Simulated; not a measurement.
Start of a relaxation of (GaP)2/(GaAs)2 wurtzite (10-10) superlattice on GaAs (GaP and GaAs held in this type, which need not be the stable form):

```xyz
16
Lattice="4.0503 0.0000 0.0000 0.0000 6.6741 0.0000 0.0000 0.0000 13.5250" Properties=species:S:1:pos:R:3 pbc="T T T"
Ga     0.0000     0.0000     0.0000
P      0.0000     2.5095     0.0000
Ga     2.0251     3.3371     1.0854
P      2.0251     5.8465     1.0854
Ga     2.0251     0.0000     3.2561
P      2.0251     2.5095     3.2561
Ga     0.0000     3.3371     4.3415
P      0.0000     5.8465     4.3415
Ga     0.0000     0.0000     6.5957
As     0.0000     2.5095     6.5957
Ga     2.0251     3.3371     7.7645
As     2.0251     5.8465     7.7645
Ga     2.0251     0.0000    10.1020
As     2.0251     2.5095    10.1020
Ga     0.0000     3.3371    11.2708
As     0.0000     5.8465    11.2708
```

These are PBE (plane waves to 420 eV, PAW) values and carry that method's errors. Spin–orbit coupling is left out. Its k-point mesh 8×5×3, Fermi–Dirac width 0.01 eV.

Held fixed: cell quantities a, b, angles; free forces relaxed under 0.02 eV/Å.

Q: What does it relax into, and how much energy is released?

A: The energy falls by 0.106 eV, and the end has space group Pmc2_1, which the start had and the run cannot lower.

```xyz
16
Lattice="4.0503 0.0000 0.0000 0.0000 6.6741 0.0000 0.0000 0.0000 13.6001" Properties=species:S:1:pos:R:3 pbc="T T T"
Ga     0.0000     0.0529     0.0104
P      0.0000     2.5145     0.0157
Ga     2.0251     3.3760     1.0743
P      2.0251     5.8532     1.0544
Ga     2.0251     0.0389     3.2913
P      2.0251     2.5162     3.3112
Ga     0.0000     3.3900     4.3552
P      0.0000     5.8516     4.3500
Ga     0.0000    -0.0318     6.6068
As     0.0000     2.4816     6.6693
Ga     2.0251     3.3199     7.8377
As     2.0251     5.8198     7.7910
Ga     2.0251    -0.0172    10.1281
As     2.0251     2.4827    10.1747
Ga     0.0000     3.3052    11.3589
As     0.0000     5.8187    11.2964
```
